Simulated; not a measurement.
Si on the 1x1 (110) surface of 3C silicon carbide (cut with top plane C + Si), one in a 2x2 cell, energies for each (54.3 Å²). Energies are against bulk silicon, per atom (not a free atom), without zero-point or thermal terms; each row is named by its start.

Host crystal: 3C silicon carbide, with a band gap (PBE, scalar-relativistic without spin-orbit coupling).

Level of theory: PBE (plane waves to 420 eV, PAW).

Set-up: 49 atoms, 7.7 Å thick at the start under the adsorbate (thin: gaps and levels are the slab's own); mesh 3x3x1; 0.01 eV smearing; dipole correction on; 24 atoms held, the rest relaxed; each run with such symmetry as its start has; spin-polarised, no spin-orbit, no U, no dispersion correction.

A negative adsorption energy means that the adsorbate is more stable on the surface than in its reference. Starts that drift may end in the same place. Heights count from the host atoms within 0.3 Å of the top one. Moments of ungapped slabs depend on the mesh.

```json
[
 {"starting site": "top C", "E_ads (eV)": "0.50", "height (Å)": "1.63", "nearest host atom (Å)": "C 1.91", "bonded to": "C + 2 Si", "change of the vacuum step (eV)": "-0.43", "lateral drift (Å)": "1.2", "moment (μB)": "0.0"},
 {"starting site": "top Si", "E_ads (eV)": "0.27", "height (Å)": "1.28", "nearest host atom (Å)": "C 2.14", "bonded to": "2 C + Si", "change of the vacuum step (eV)": "-0.33", "lateral drift (Å)": "2.0", "moment (μB)": "0.4"},
 {"starting site": "over Si at depth 1.5 Å", "E_ads (eV)": "0.48", "height (Å)": "1.18", "nearest host atom (Å)": "C 1.97", "bonded to": "C + 2 Si", "change of the vacuum step (eV)": "-0.40", "lateral drift (Å)": "0.6", "moment (μB)": "1.3"},
 {"starting site": "over C at depth 1.5 Å", "E_ads (eV)": "0.27", "height (Å)": "1.29", "nearest host atom (Å)": "C 2.14", "bonded to": "2 C + Si", "change of the vacuum step (eV)": "-0.32", "lateral drift (Å)": "1.1", "moment (μB)": "0.4"},
 {"starting site": "hollow beside Si", "E_ads (eV)": "0.27", "height (Å)": "1.28", "nearest host atom (Å)": "C 2.14", "bonded to": "2 C + Si", "change of the vacuum step (eV)": "-0.33", "lateral drift (Å)": "1.1", "moment (μB)": "0.4"},
 {"starting site": "hollow C-C-Si-Si", "E_ads (eV)": "0.28", "height (Å)": "1.23", "nearest host atom (Å)": "C 2.11", "bonded to": "2 C + Si", "change of the vacuum step (eV)": "-0.51", "lateral drift (Å)": "0.3", "moment (μB)": "0.8"},
 {"starting site": "bridge C-Si (span 3.9 Å)", "E_ads (eV)": "0.27", "height (Å)": "1.28", "nearest host atom (Å)": "C 2.13", "bonded to": "2 C + Si", "change of the vacuum step (eV)": "-0.34", "lateral drift (Å)": "1.0", "moment (μB)": "0.4"}
]
```
